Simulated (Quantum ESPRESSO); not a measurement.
Worked example: self-consistent single point of CdH2SO5 (P2_1/c, 36 atoms in the cell) in Quantum ESPRESSO

Level of theory: PBEsol, GBRV 1.5 ultrasoft (PBESOL) pseudopotentials (plane waves; Quantum ESPRESSO).

Input as run:

```fortran
&control
    calculation = 'scf'
    prefix = 'cdh2so5'
    outdir = './work'
    pseudo_dir = './'
    tprnfor = .true.
    tstress = .true.
/
&system
    ibrav = -12
    A = 7.600451000
    B = 7.433071000
    C = 8.125335071
    cosAC = -0.53352593611
    nat = 36
    ntyp = 4
    ecutwfc = 40
    ecutrho = 200
    occupations = 'smearing'
    smearing = 'methfessel-paxton'
    degauss = 0.0099958
/
&electrons
    conv_thr = 1.0d-10
/
ATOMIC_SPECIES
Cd   112.4140  cd_pbesol_v1.uspp.F.UPF
S     32.0600  s_pbesol_v1.4.uspp.F.UPF
O     15.9990  o_pbesol_v1.2.uspp.F.UPF
H      1.0080  h_pbesol_v1.4.uspp.F.UPF
ATOMIC_POSITIONS angstrom
Cd    0.534093100    1.933564759    1.790434066
Cd    4.898819400    5.650100259    1.645703934
Cd    2.731280900    5.499506241    5.081841934
Cd   -1.633445400    1.782970741    5.226572066
S     1.887181226    4.588360398    0.083635599
S     3.545731274    0.871824898    3.352502401
S     1.378192774    2.844710602    6.788640401
S    -0.280357274    6.561246102    3.519773599
O    -2.604291945    3.718170776    5.785700442
O     3.702127445    0.001635276    4.522713558
O     5.869665945    3.714900224    1.086575558
O    -0.436753445    7.431435724    2.349562442
O    -3.475938885    5.647424354    6.839289075
O     4.573774385    1.930888854    3.469124925
O     6.741312885    1.785646646    0.032986925
O    -1.308400385    5.502182146    3.403151075
O     1.656792087    3.809820541    1.320232942
O     3.776120413    0.093285041    2.115905058
O     1.608581913    3.623250459    5.552043058
O    -0.510746413    7.339785959    4.756370942
O     3.204946249    5.201142771    0.147616489
O     2.227966251    1.484607271    3.288521511
O     0.060427752    2.231928229    6.724659511
O     1.037407748    5.948463729    3.583754488
O     1.931312130    0.724873084    0.264170289
O     3.501600370    4.441408584    3.171967711
O     1.334061870    6.708197916    6.608105711
O    -0.236226370    2.991662416    3.700308289
H     2.563321930    0.550047254    0.755950360
H     2.869590570    4.266582754    2.680187640
H     0.702052070    6.883023746    6.116325640
H     0.395783430    3.166488246    4.192088360
H     1.572336184    7.395905645    0.109956416
H     3.860576316    3.679370145    3.326181584
H     1.693037816    0.037165355    6.762319584
H    -0.595202316    3.753700855    3.546094416
K_POINTS automatic
2 2 2  0 0 0
```

Log, with long lists cut:

```
     G-vector sticks info
     --------------------
     sticks:   dense  smooth     PW     G-vecs:    dense   smooth      PW
     Sum        3215    2577    749               125171    89519   14021

     bravais-lattice index     =          -12
     lattice parameter (alat)  =      14.3628  a.u.
     unit-cell volume          =    2620.0214 (a.u.)^3
     number of atoms/cell      =           36
     number of atomic types    =            4
     number of electrons       =       200.00
     number of Kohn-Sham states=          120
     kinetic-energy cutoff     =      40.0000  Ry
     charge density cutoff     =     200.0000  Ry
     scf convergence threshold =      1.0E-10
     mixing beta               =       0.7000
     number of iterations used =            8  plain     mixing
     Exchange-correlation= SLA  PW   PSX  PSC
                           (   1   4  10   8   0   0   0)

     crystal axes: (cart. coord. in units of alat)
               a(1) = (   1.000000   0.000000   0.000000 )
               a(2) = (   0.000000   0.977978   0.000000 )
               a(3) = (  -0.570371   0.000000   0.904193 )

     reciprocal axes: (cart. coord. in units 2 pi/alat)
               b(1) = (  1.000000 -0.000000  0.630807 )
               b(2) = (  0.000000  1.022518 -0.000000 )
               b(3) = (  0.000000  0.000000  1.105958 )

     ./cd_pbesol_v1.uspp.F.UPF
     Pseudo is Ultrasoft + core correction, Zval = 12.0
     Using radial grid of  889 points,  6 beta functions with:
     Q(r) pseudized with  6 coefficients,  rinner =    1.000   1.000   1.000
                                                       1.000   1.000

     ./s_pbesol_v1.4.uspp.F.UPF
     Pseudo is Ultrasoft + core correction, Zval =  6.0
     Using radial grid of  907 points,  6 beta functions with:
     Q(r) pseudized with  8 coefficients,  rinner =    1.300   1.300   1.300
   [... lines left out ...]
        35        H      tau(  35) = (   0.2227549   0.0048899   0.8897261  )
        36        H      tau(  36) = (  -0.0783114   0.4938787   0.4665637  )

     number of k points=     8  Methfessel-Paxton smearing, width (Ry)=  0.0100
                       cart. coord. in units 2pi/alat
        k(    1) = (   0.0000000   0.0000000   0.0000000), wk =   0.2500000
        k(    2) = (   0.0000000   0.0000000  -0.5529792), wk =   0.2500000
        k(    3) = (   0.0000000  -0.5112591   0.0000000), wk =   0.2500000
        k(    4) = (   0.0000000  -0.5112591  -0.5529792), wk =   0.2500000
        k(    5) = (  -0.5000000   0.0000000  -0.3154033), wk =   0.2500000
        k(    6) = (  -0.5000000   0.0000000  -0.8683825), wk =   0.2500000
        k(    7) = (  -0.5000000  -0.5112591  -0.3154033), wk =   0.2500000
        k(    8) = (  -0.5000000  -0.5112591  -0.8683825), wk =   0.2500000

     Dense  grid:   125171 G-vectors     FFT dimensions: (  72,  64,  72)

     Smooth grid:    89519 G-vectors     FFT dimensions: (  60,  60,  64)

     Initial potential from superposition of free atoms

     starting charge     197.9996, renormalised to     200.0000

     negative rho (up, down):  8.805E-02 0.000E+00
     Self-consistent Calculation

     iteration #  1     ecut=    40.00 Ry     beta= 0.70
     Davidson diagonalization with overlap
     ethr =  1.00E-02,  avg # of iterations =  4.2

     negative rho (up, down):  8.916E-02 0.000E+00

     total energy              =   -1204.97216736 Ry
     estimated scf accuracy    <       5.92035426 Ry

     iteration #  2     ecut=    40.00 Ry     beta= 0.70
     Davidson diagonalization with overlap
     ethr =  2.96E-03,  avg # of iterations =  3.0

     negative rho (up, down):  8.991E-02 0.000E+00

     total energy              =   -1206.78964054 Ry
     estimated scf accuracy    <       5.27120412 Ry

     iteration #  3     ecut=    40.00 Ry     beta= 0.70
     Davidson diagonalization with overlap
     ethr =  2.64E-03,  avg # of iterations =  2.0

     negative rho (up, down):  8.964E-02 0.000E+00

     total energy              =   -1207.67866175 Ry
     estimated scf accuracy    <       0.05751404 Ry

   [... 8 blocks of this kind left out ...]

     iteration # 12     ecut=    40.00 Ry     beta= 0.70
     Davidson diagonalization with overlap
     ethr =  2.02E-12,  avg # of iterations =  4.2

     negative rho (up, down):  9.008E-02 0.000E+00

     total energy              =   -1207.72600997 Ry
     estimated scf accuracy    <          6.2E-10 Ry

     iteration # 13     ecut=    40.00 Ry     beta= 0.70
     Davidson diagonalization with overlap
     ethr =  3.10E-13,  avg # of iterations =  3.5

     negative rho (up, down):  9.008E-02 0.000E+00
     End of self-consistent calculation

          k = 0.0000 0.0000 0.0000 ( 11187 PWs)   bands (ev):

   -19.2148 -19.1312 -19.1103 -19.1087 -18.0479 -18.0446 -18.0251 -18.0057
   -14.9359 -14.9295 -14.8954 -14.8845 -14.7807 -14.7543 -14.7504 -14.7255
   -14.7216 -14.6505 -14.6361 -14.6088  -5.5215  -5.5071  -5.4036  -5.3443
    -5.3319  -4.8060  -4.6928  -4.4207  -3.5926  -3.5906  -3.4334  -3.2424
    -3.0667  -3.0066  -3.0036  -2.9218  -2.6493  -2.6157  -2.6149  -2.5202
    -2.4229  -2.3750  -2.3237  -2.3032  -2.2487  -2.1797  -2.1139  -2.1033
    -2.0996  -2.0423  -1.9956  -1.9499  -1.7130  -1.6960  -1.6737  -1.6134
    -1.4404  -1.3199  -1.3162  -0.9819  -0.8842  -0.6144  -0.3244  -0.3084
     0.2446   0.2480   0.3649   0.4487   0.5254   0.5597   0.6310   0.6431
     0.9261   0.9420   1.1983   1.2287   1.3828   1.5592   1.5598   1.6242
     1.7470   1.7624   1.8362   1.9313   1.9355   2.1127   2.1251   2.2813
     3.0819   3.1658   3.2476   3.2717   3.3644   3.4135   3.5456   3.5599
     3.5773   3.6474   3.7417   3.9535   7.6796   9.3843   9.4837   9.9416
    11.5488  11.6702  11.7200  12.3516  12.4139  12.4160  12.5881  12.7814
    12.8682  12.9719  13.1100  13.2676  13.5126  13.5385  13.5518  13.5753

          k = 0.0000 0.0000-0.5530 ( 11184 PWs)   bands (ev):

   -19.1702 -19.1702 -19.1084 -19.1084 -18.0504 -18.0504 -18.0209 -18.0209
   -14.9090 -14.9090 -14.8988 -14.8988 -14.7779 -14.7779 -14.7388 -14.7388
   -14.6654 -14.6654 -14.6363 -14.6363  -5.6220  -5.6220  -5.3884  -5.3884
    -4.9208  -4.9208  -4.7275  -4.7275  -3.4751  -3.4751  -3.2988  -3.2988
    -2.9917  -2.9917  -2.8727  -2.8727  -2.7080  -2.7080  -2.6285  -2.6285
    -2.5241  -2.5241  -2.3367  -2.3367  -2.2244  -2.2244  -2.1466  -2.1466
    -2.0946  -2.0946  -1.9647  -1.9647  -1.6672  -1.6672  -1.5105  -1.5105
    -1.1731  -1.1731  -1.0173  -1.0173  -0.7559  -0.7559  -0.5490  -0.5490
     0.0105   0.0105   0.4654   0.4654   0.6545   0.6545   0.8759   0.8759
     0.9695   0.9695   1.2974   1.2974   1.3254   1.3254   1.4327   1.4327
     1.7646   1.7646   1.7754   1.7754   1.9550   1.9550   2.2169   2.2169
   [... lines left out ...]
     the Fermi energy is     6.1524 ev
!    total energy              =   -1207.72600997 Ry
   [... lines left out ...]

     negative rho (up, down):  9.008E-02 0.000E+00

     Forces acting on atoms (cartesian axes, Ry/au):

     atom    1 type  1   force =    -0.00218423    0.00141778   -0.00404359
     atom    2 type  1   force =     0.00218423    0.00141778    0.00404359
     atom    3 type  1   force =     0.00218423   -0.00141778    0.00404359
     atom    4 type  1   force =    -0.00218423   -0.00141778   -0.00404359
     atom    5 type  2   force =    -0.01077217   -0.00433523    0.01092037
     atom    6 type  2   force =     0.01077217   -0.00433523   -0.01092037
   [... 25 lines left out ...]
     atom   32 type  4   force =     0.50304712    0.11624946    0.38320175
     atom   33 type  4   force =    -0.20271623   -0.38507883   -0.09425866
     atom   34 type  4   force =     0.20271623   -0.38507883    0.09425866
     atom   35 type  4   force =     0.20271623    0.38507883    0.09425866
     atom   36 type  4   force =    -0.20271623    0.38507883   -0.09425866

     Total force =     2.029352     Total SCF correction =     0.000011

     negative rho (up, down):  9.008E-02 0.000E+00
          total   stress  (Ry/bohr**3)                   (kbar)     P=      172.92
   0.00141724   0.00000000   0.00075906          208.48        0.00      111.66
   0.00000000   0.00117900   0.00000000            0.00      173.44        0.00
   0.00075906   0.00000000   0.00093027          111.66        0.00      136.85

   JOB DONE.
```

The run converged in 13 iterations.

The starting cell comes from a database of published, mostly measured structures (it also holds non-ambient and calculated ones), without a prior relaxation at this level. Its lattice was rescaled by a random factor within 2.5 % of one. The water molecules' O–H bonds are too short, as is common in structures from X-ray diffraction, and the forces on their H atoms reach about 16.5 eV/Å. These compressed bonds also add to the pressure of about 17 GPa, so it doesn't show how far the cell is from its equilibrium volume: relax the H atoms first.

Cost on one core of a shared machine: roughly 6 min.
